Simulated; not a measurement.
Base system: PbS in the rock salt structure (space group Fm-3m, No. 225; a = 6.009 Å). Axes: x, y, z lie along the cube axes.

Method: PBE, PAW, cutoff 420 eV, no spin-orbit coupling.

Before the change:

The band gap comes out as 0.49 eV.

The change: tensor shear ε_xy = +2.00 % (engineering shear γ = 0.0400); the atoms relax in the strained cell.

### Question
Estimate the effect on the band gap.

### Answer
The band gap shrinks by 0.18 eV to 0.31 eV.

### Question
What does the calculation give for the energy relative to the base after the change?

### Answer
The energy goes up by 2.7 meV/atom.

With Pb present, leaving out spin-orbit coupling can change the band edges. Whether these cells are dynamically stable was not tested.
